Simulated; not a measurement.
A 109-atom cell of H interstitial in fcc Al, charge 0, off equilibrium (a step of a relaxation). These are PBE, PAW (plane waves to 420 eV) values and carry that method's errors. 4×4×4 shifted k-points, no spin polarisation. The relaxation began from host sites. No random moves were made, so the site's symmetry is held. Other starts of this defect can end lower.

```
109
Lattice="12.126 0.000 0.000 0.000 12.126 0.000 0.000 0.000 12.126" Properties=species:S:1:pos:R:3 pbc="T T T"
Al     0.000     0.000     0.000
Al     0.000     2.021     2.021
Al     2.021     0.000     2.021
Al     2.021     2.021     0.000
Al     0.000     0.000     4.042
Al     0.000     2.021     6.063
Al     2.021     0.000     6.063
Al     2.021     2.021     4.042
Al     0.000     0.000     8.084
Al     0.000     2.021    10.105
Al     2.021     0.000    10.105
Al     2.021     2.021     8.084
Al     0.000     4.042     0.000
Al     0.000     6.063     2.021
Al     2.021     4.042     2.021
Al     2.021     6.063     0.000
Al     0.000     4.042     4.042
Al     0.000     6.063     6.063
Al     2.021     4.042     6.063
Al     2.021     6.063     4.042
Al     0.000     4.042     8.084
Al     0.000     6.063    10.105
Al     2.021     4.042    10.105
Al     2.021     6.063     8.084
Al     0.000     8.084     0.000
Al     0.000    10.105     2.021
Al     2.021     8.084     2.021
Al     2.021    10.105     0.000
Al     0.000     8.084     4.042
Al     0.000    10.105     6.063
Al     2.021     8.084     6.063
Al     2.021    10.105     4.042
Al     0.000     8.084     8.084
Al     0.000    10.105    10.105
Al     2.021     8.084    10.105
Al     2.021    10.105     8.084
Al     4.042     0.000     0.000
Al     4.042     2.021     2.021
Al     6.063     0.000     2.021
Al     6.063     2.021     0.000
Al     4.042     0.000     4.042
Al     4.042     2.021     6.063
Al     6.063     0.000     6.063
Al     6.063     2.021     4.042
Al     4.042     0.000     8.084
Al     4.042     2.021    10.105
Al     6.063     0.000    10.105
Al     6.063     2.021     8.084
Al     4.042     4.042     0.000
Al     4.042     6.063     2.021
Al     6.063     4.042     2.021
Al     6.063     6.063     0.000
Al     4.042     4.042     4.042
Al     4.042     6.063     6.063
Al     6.063     4.042     6.063
Al     6.063     6.063     4.042
Al     4.042     4.042     8.084
Al     4.042     6.063    10.105
Al     6.063     4.042    10.105
Al     6.063     6.063     8.084
Al     4.042     8.084     0.000
Al     4.042    10.105     2.021
Al     6.063     8.084     2.021
Al     6.063    10.105     0.000
Al     4.042     8.084     4.042
Al     4.042    10.105     6.063
Al     6.063     8.084     6.063
Al     6.063    10.105     4.042
Al     4.042     8.084     8.084
Al     4.042    10.105    10.105
Al     6.063     8.084    10.105
Al     6.063    10.105     8.084
Al     8.084     0.000     0.000
Al     8.084     2.021     2.021
Al    10.105     0.000     2.021
Al    10.105     2.021     0.000
Al     8.084     0.000     4.042
Al     8.084     2.021     6.063
Al    10.105     0.000     6.063
Al    10.105     2.021     4.042
Al     8.084     0.000     8.084
Al     8.084     2.021    10.105
Al    10.105     0.000    10.105
Al    10.105     2.021     8.084
Al     8.084     4.042     0.000
Al     8.084     6.063     2.021
Al    10.105     4.042     2.021
Al    10.105     6.063     0.000
Al     8.084     4.042     4.042
Al     8.084     6.063     6.063
Al    10.105     4.042     6.063
Al    10.105     6.063     4.042
Al     8.084     4.042     8.084
Al     8.084     6.063    10.105
Al    10.105     4.042    10.105
Al    10.105     6.063     8.084
Al     8.084     8.084     0.000
Al     8.084    10.105     2.021
Al    10.105     8.084     2.021
Al    10.105    10.105     0.000
Al     8.084     8.084     4.042
Al     8.084    10.105     6.063
Al    10.105     8.084     6.063
Al    10.105    10.105     4.042
Al     8.084     8.084     8.084
Al     8.084    10.105    10.105
Al    10.105     8.084    10.105
Al    10.105    10.105     8.084
H      1.010     1.010     3.031
```

**Question.** Which atoms (counted from 1) feel the largest forces, and how much energy is released by the end of this relaxation?

**Answer.** 
| atom | Fx | Fy | Fz | size (eV/Å) |
|---|---|---|---|---|
| Al2 | -0.67 | 0.67 | -0.67 | 1.17 |
| Al3 | 0.67 | -0.67 | -0.67 | 1.17 |
| Al8 | 0.67 | 0.67 | 0.67 | 1.17 |
| Al5 | -0.67 | -0.67 | 0.67 | 1.17 |
Relaxation lowers the energy by 0.28 eV.
